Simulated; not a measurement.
For ZnS (P6₃mc, No. 186, 40 atoms in the cell; start mp-561286; a long-period polytype with 20 Zn–S double layers stacked along c, not the 4-atom wurtzite cell), PBEsol (PAW) gives:

| Quantity | Result |
|---|---|
| equilibrium lattice constant a | 3.787 Å |
| c axis length | 61.873 Å |
| cohesive energy | 3.30 eV/atom |
| band gap | 2.09 eV |

Question: What does r²SCAN (PAW) give for the same quantities?

Answer: 
- lattice constant a: 3.810 Å (grows by 0.6 %)
- lattice parameter c: 62.251 Å (goes up by 0.6 %)
- cohesive energy: 3.19 eV/atom (decreases by 0.11 eV/atom)
- band gap: 2.71 eV (rises by 0.62 eV)

Changes are worked out from the printed values.

Unless a cell is named, each level is at its own relaxed cell.

Density-functional gaps are differences of (generalised) Kohn–Sham levels.

Caveats: the relaxation could not lower the start's symmetry, so the cell can be a saddle point above a distorted one (PBEsol, r²SCAN). The program's density-functional and Hartree–Fock values are scalar-relativistic unless marked +SOC, with PAW data made under PBE.

A start named mp-… is a Materials Project structure, which need not be a measured phase.
